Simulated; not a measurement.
A run: CuAu with a change (uniaxial strain ε_xx = +3.00 %); Kohn–Sham DFT with the PBE functional, run with PAW and 420 eV plane waves, scalar-relativistic without spin-orbit coupling.

Input:

Input:
```yaml
crystal:
  lattice:
    - [2.9554914752, 0, 0]
    - [0, 2.8694091992, 0]
    - [0, 0, 3.6452299782]
  atoms:
    - { symbol: Cu, position: [0, 0, 0] }
    - { symbol: Au, position: [0.5, 0.5, 0.5] }
basis: { ecutwfc: 420, ecutrho_ratio: 4, xc_grid: 2, fft_grid_basis: typed }
kpoints: { mp_grid: { grid: [20, 20, 16] } }
hamiltonian:
  xc: pbe
  dispersion: none
  pseudopotentials: { kind: paw }
scf: { occupations: { method: fermi_dirac, width: 0.1 }, convergence: { dr2_threshold: 0.0000000002 } }
relax: { f_tol: 0.005, max_steps: 50 }
output: { forces: true, stress: true }
checkpoint: { write: state.ck, write_every: 1000 }
```

Output (explanatory and most iteration lines left out):

```
Relaxation: its limit of steps is 50 (relax.max_steps)
Pseudopotential: Cu, paw, valence charge 19
Pseudopotential: Au, paw, valence charge 19
Crystal: 2 atoms, lattice volume = 30.913 Å³
Basis set: ecut = 420 eV, 593 PW (Γ), exchange–correlation on 40×40×50 points (8 copies of the dense FFT grid, shifted against one another)
Bands: 23, of which v1, the nominal top of the filled ones, is band 19 counted from 1 (18 counted from 0)
Symmetry: 8 space group operations
Space group: Pmmm (ITA 47), of the structure as read, at distance tolerance 3.1e-5 Å
k-points: 1089 of 6400
Functional: x = pbe(κ = 0.804, μ = 0.2195149727645171), c = pbe(β = 0.06672455060314922)
SCF iter   1: F=—  HF=-19774.602712 eV  |F-HF|=—  |Δ(HF+E_count)|=         —  Δρ=2.90e-3  dr2=2.02e-3  ethr=1.77e-3  ⟨swp⟩=5.1  Hψ=94901  notcnv=0
SCF iter   2: F=—  HF=-19774.603083 eV  |F-HF|=—  |Δ(HF+E_count)|=   3.71e-4  Δρ=9.98e-4  dr2=3.06e-4  ethr=5.33e-6  ⟨swp⟩=2.0  Hψ=48640  notcnv=0
SCF 1 converged in 9 iterations: F = -19774.603077 eV  dr2 = 3.48e-11
relax step   1: F+E_penalty+E_count = -19774.60307691 eV  Δ(F+E_penalty+E_count) = +0.000e0 eV  max|allowed force component| = 2.699e-28 eV/Å  Δτ_max = 0.0000 Å  (9 SCF iters, accepted)
SCF converged after 9 iterations
Free energy (F): -19774.603077 eV
Internal energy: -19774.582850 eV  (E = F + TS)
E sigma→0 (E₀):  -19774.592963 eV
Entropy (-TS):   -0.020227 eV (-10.113 meV/atom)
Fermi energy:    17.522372 eV
--- Forces (eV/Å), atoms counted from 1 ---
  atom   1  Cu     0.00000000     0.00000000     0.00000000
  atom   2  Au    -0.00000000     0.00000000     0.00000000
--- Stress (GPa, compression-positive) ---
       -4.185333      -0.000000      -0.000000
       -0.000000      -3.413369      -0.000000
       -0.000000      -0.000000      -3.737102
  P = ⅓ Tr σ = -3.7786 GPa (-37.786 kbar)
--- Relaxed structure (1 steps of the walk, 1 accepted, 0 SCFs on fresh bases) ---
  atoms:
    - { symbol: Cu, position: [0.0, 0.0, 0.0] }
    - { symbol: Au, position: [0.5, 0.5000000000000001, 0.5] }
```

Stability against distortions was not tested. All final runs are without spin polarisation. The cell was made from CuAu (space group P4/mmm, No. 123) by this change: uniaxial strain ε_xx = +3.00 %.
